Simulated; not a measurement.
# Worked energetics: alpha-Al2O3(0001), fully hydroxylated

alpha-Al2O3(0001), fully hydroxylated, 3 oxygen layers, surface cell 8.3 x 8.3 Å, 1x1x1 k points. Computed with PBE-D3(BJ) (plane waves to 420 eV, PAW). The slab states were run without spin polarisation. Energies are electronic; tops by NEB or saddle search, between relaxed states that need not be the lowest, on an unconverged cell and mesh. A partial Hessian shows a single imaginary mode at the top, within the atoms moved; the start also keeps a soft one (68 cm^-1), so it may not be a strict minimum.

The reaction: H2O attacks the fragment of SiH4 (twice exchanged) and H2 forms, starting from the surface left by an earlier step (the surface fragment of SiH4 exchanges a second ligand with a neighbouring O-H group), after H2 has left.

Total energies of the cell in eV (only differences have meaning):

| state | energy (eV) |
|---|---|
| start | -23344.377 |
| top of the barrier | -23343.252 |
| end | -23345.199 |

### Question
Work out the barrier, the reaction energy, the back barrier, the rate at 573 K and the temperature at which it reaches one per second, for an assumed prefactor of 1e13 per second.

### Answer
Barrier = -23343.252 - (-23344.377) = 1.12 eV. Reaction energy = -23345.199 - (-23344.377) = -0.82 eV. Back barrier = -23343.252 - (-23345.199) = 1.95 eV.
With an assumed prefactor of 1e13 per second, the rate at 573 K (kT = 0.0494 eV) is 1e13 x exp(-1.12 / 0.0494) = about 10^3.1 per second, and it reaches one per second at T = 1.12 / (8.617e-5 x ln 1e13) = about 430 K. This rate is for a molecule that stays adsorbed, which desorption can pre-empt. A hydrogen atom moves in this step, so zero-point energy and tunnelling, left out here, usually make it faster, above all at low temperature.
